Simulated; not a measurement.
Short convergence ladders for Pt (Fm-3m, 1 atom in the cell)

```yaml
crystal:
  lattice:
    - [0.00000, 1.95412, 1.95412]
    - [1.95412, 0.00000, 1.95412]
    - [1.95412, 1.95412, 0.00000]
  atoms:
    - { symbol: Pt, position: [0.00000, 0.00000, 0.00000] }
```

Base method: PBEsol, default PAW files made with PBE (plane waves).

Base settings: basis.ecutwfc = 420 eV; kpoints.mp_grid.grid = 14 14 14; hamiltonian.xc = pbesol; hamiltonian.pseudopotentials = {kind: paw} (the program's default PAW files); scf.occupations.method = gaussian; scf.occupations.width = 0.1 eV.

The count of work is k-points × plane waves × bands × iterations; it is no time. 

**The width of Fermi-Dirac smearing**

In this ladder: kpoints.mp_grid.grid = 23 23 23; scf.occupations.method = fermi_dirac.

Narrow widths need finer meshes than wide ones, so the last steps can hold mesh noise.

Only quantities that move along the ladder and can be compared are tabulated; pressure and forces are left out, as mesh noise rules them at narrow widths.

```csv
scf.occupations.width,free energy less the last step's (meV/atom),energy extrapolated to zero width less the last step's (meV/atom)
1 eV,-1463.75,-221.88
0.5 eV,-456.16,-82.97
0.3 eV,-192.34,-33.99
0.2 eV,-93.30,-14.43
0.1 eV,-21.66,-2.19
0.05 eV,0.00,0.00
```

Widest scf.occupations.width that holds the free energy within 5 meV/atom: not settled: the last two steps still differ by 22 meV/atom, over half the tolerance, so the ladder does not show it.

Widest scf.occupations.width that holds the energy extrapolated to zero width within 2 meV/atom: not settled: the last two steps still differ by 2.2 meV/atom, over half the tolerance, so the ladder does not show it.

The extrapolation to zero width removes most of the smearing's effect on the energy.

**The width of Methfessel-Paxton smearing**

In this ladder: kpoints.mp_grid.grid = 23 23 23; scf.occupations.method = methfessel_paxton.

Narrow widths need finer meshes than wide ones, so the last steps can hold mesh noise.

Only quantities that move along the ladder and can be compared are tabulated; pressure and forces are left out, as mesh noise rules them at narrow widths.

| scf.occupations.width | free energy less the last step's (meV/atom) |
|---|---|
| 1 eV | -51.70 |
| 0.5 eV | -13.22 |
| 0.3 eV | -3.45 |
| 0.2 eV | -1.03 |
| 0.1 eV | -0.06 |
| 0.05 eV | 0.00 |

Widest scf.occupations.width that holds the free energy within 2 meV/atom of the last step, with all finer ones: 0.2 eV; the step before is off by 3.4 meV/atom.

**The mesh under tetrahedron occupations**

In this ladder: scf.occupations.method = tetrahedron; scf.occupations.width = default.

Only quantities that move along the ladder and can be compared are tabulated.

| kpoints.mp_grid.grid | free energy less the last step's (meV/atom) | pressure (GPa) | count of work / last |
|---|---|---|---|
| 6 6 6 | -136.81 | -0.16 | 0.015 |
| 7 7 7 | 29.49 | 3.49 | 0.019 |
| 9 9 9 | -21.41 | 2.09 | 0.033 |
| 11 11 11 | -16.24 | 1.88 | 0.053 |
| 14 14 14 | -5.95 | 2.11 | 0.098 |
| 17 17 17 | -0.28 | 2.16 | 0.16 |
| 22 22 22 | -0.11 | 2.14 | 0.31 |
| 27 27 27 | 0.00 | 2.14 | 0.53 |
| 34 34 34 | 0.00 | 2.12 | 1.0 |

Coarsest kpoints.mp_grid.grid that holds the pressure within 1 GPa of the last step, with all finer ones: 9 9 9, at 0.033 of the last step's count of work; the step before is off by 1.4 GPa.

Coarsest kpoints.mp_grid.grid that holds the free energy within 0.5 meV/atom of the last step, with all finer ones: 17 17 17, at 0.16 of the last step's count of work; the step before is off by 5.9 meV/atom.

On the base run: the starting cell has typed, rounded lattice constants, without a prior relaxation at this level. Its lattice was rescaled by up to half a per cent. Spin polarisation is off. The program's pressure includes its estimate of the finite-basis (Pulay) stress.

Left out of this page: 4 runs of the series outside the window shown, repeating another row's setting, or not comparable.

Keys are those of the program.
